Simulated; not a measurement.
A structure of Ru 3C slid on a slip plane (in a parent form that need not be the stable one) off equilibrium:

```xyz
9
Lattice="2.6953 0.0000 0.0000 -1.3477 2.3342 0.0000 0.0000 1.9452 19.8066" Properties=species:S:1:pos:R:3 pbc="T T T"
Ru     0.0000     0.0000     0.0000
Ru     0.0000     1.5562     2.2007
Ru     0.0000     3.1123     4.4015
Ru     0.0000     0.0000     6.6022
Ru     0.0000     1.5562     8.8029
Ru     0.0000     3.1123    11.0037
Ru     0.0000     0.0000    13.2044
Ru     0.0000     1.5562    15.4052
Ru     0.0000     3.1123    17.6059
```

Computed with PBE (plane waves to 420 eV, PAW). No spin–orbit coupling; the runs are not spin-polarised. Its k-point mesh 27×27×5, Fermi–Dirac width 0.1 eV.

### Question
What forces act on the atoms (eV/Å, in the order given)?

### Answer
```
atom     Fx      Fy      Fz
----  -----  ------  ------
Ru1   0.000  -1.199   0.276
Ru2   0.000  -0.033  -0.331
Ru3   0.000   0.016   0.085
Ru4   0.000   0.013  -0.004
Ru5   0.000   0.000   0.000
Ru6   0.000  -0.013   0.004
Ru7   0.000  -0.016  -0.085
Ru8   0.000   0.033   0.331
Ru9   0.000   1.199  -0.276
```
